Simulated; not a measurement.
**A computed series for R-3m CaC6: response to strain**

Start from CaC$_{6}$ (space group R-3m, No. 166; the known calcium-intercalated graphite).

```
CaC6
1.0
    2.17128     1.25359     4.51084
   -2.17128     1.25359     4.51084
    0.00000    -2.50718     4.51084
Ca C
1 6
Direct
  0.00000   0.00000   0.00000
  0.16673   0.83327   0.50000
  0.83327   0.50000   0.16673
  0.83327   0.16673   0.50000
  0.50000   0.83327   0.16673
  0.16673   0.50000   0.83327
  0.50000   0.16673   0.83327
```

Cartesian axes are those of the cell as printed.

Strains are applied to the cell and any free atomic positions relax; under biaxial strain the out-of-plane vector relaxes too.

Level of theory: PBE, no spin-orbit coupling.

Notes on the quantities. energy relative to the base: free energy F; pressure: mean of the normal stresses, compression positive.

```json
[
 {"variant": "base", "shortest interatomic distance": "1.447 Å", "energy relative to the base": "0 meV/atom", "pressure": "0.0 GPa"},
 {"variant": "biaxial strain −3.91 %, plane normal [001], relaxed out of plane", "shortest interatomic distance": "…", "energy relative to the base": "…", "pressure": "…"},
 {"variant": "isotropic strain +0.77 %", "shortest interatomic distance": "1.458 Å", "energy relative to the base": "+3.6 meV/atom", "pressure": "-4.6 GPa"},
 {"variant": "uniaxial strain ε_xx = +3.94 %", "shortest interatomic distance": "1.465 Å", "energy relative to the base": "+34 meV/atom", "pressure": "-9.8 GPa"},
 {"variant": "uniaxial strain ε_zz = −0.53 %", "shortest interatomic distance": "1.447 Å", "energy relative to the base": "+0.1 meV/atom", "pressure": "0.4 GPa"}
]
```

Q: Some entries are withheld; estimate them.

A: 
- biaxial strain −3.91 %, plane normal [001], relaxed out of plane, shortest interatomic distance: 1.391 Å
- biaxial strain −3.91 %, plane normal [001], relaxed out of plane, energy relative to the base: +87 meV/atom
- biaxial strain −3.91 %, plane normal [001], relaxed out of plane, pressure: 23.6 GPa

Without a gap, meshes like the base's 13×13×13 leave anisotropic stresses uncertain by several tenths of a GPa, and small strain energies with them. Stability against distortions was not tested. All final runs are without spin polarisation.
